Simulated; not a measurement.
The reference is Mg₂Sn (space group Fm-3m, No. 225; a = 6.747 Å; relaxed with 0.1 eV smearing). Axes: x, y, z lie along the cube axes.

All numbers come from PBEsol/PAW, no SOC.

Strains are applied to the cell and any free atomic positions relax; under biaxial strain the out-of-plane vector relaxes too.

One change was made to it. Results:

The pressure (mean of the normal stresses, compression positive) goes from zero to -0.5 GPa; the band gap stays zero; the energy rises by 1.0 meV/atom.

Q: Which change produced these results?
A. biaxial strain −1.25 %, plane normal [111], relaxed out of plane
B. biaxial strain −2.08 %, plane normal [111], relaxed out of plane
C. biaxial strain −2.50 %, plane normal [111], relaxed out of plane
D. biaxial strain +0.83 %, plane normal [111], relaxed out of plane
E. biaxial strain +2.08 %, plane normal [111], relaxed out of plane

A: D, biaxial strain +0.83 %, plane normal [111], relaxed out of plane. For comparison, the energy relative to the base in the other runs: biaxial strain +2.08 %, plane normal [111], relaxed out of plane gives +6.2 meV/atom; biaxial strain −1.25 %, plane normal [111], relaxed out of plane gives +2.4 meV/atom; biaxial strain −2.50 %, plane normal [111], relaxed out of plane gives +10 meV/atom; biaxial strain −2.08 %, plane normal [111], relaxed out of plane gives +6.9 meV/atom.

Whether these cells are dynamically stable was not tested.
